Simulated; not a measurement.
Consider PbF₂ in the fluorite structure (space group Fm-3m, No. 225; a = 6.0007 Å). Axes: x, y, z lie along the cube axes.

Method: PBE, PAW, 420 eV (without spin-orbit coupling).

A first run, uniaxial strain ε_xx = +1.40 %, gives secant values C11 ≈ 100 GPa and C12 ≈ 46 GPa from its stress. A second run applies biaxial strain +1.54 %, plane normal [001], relaxed out of plane.

Q: What does linear elasticity predict for −ε⊥/ε∥ in the second run, and what does the run give?

A: Linear elasticity: 2 C12/C11 = 0.92. The run gives 0.92; any difference comes from nonlinear terms at these strains and numerical noise.

Stability against distortions was not tested.
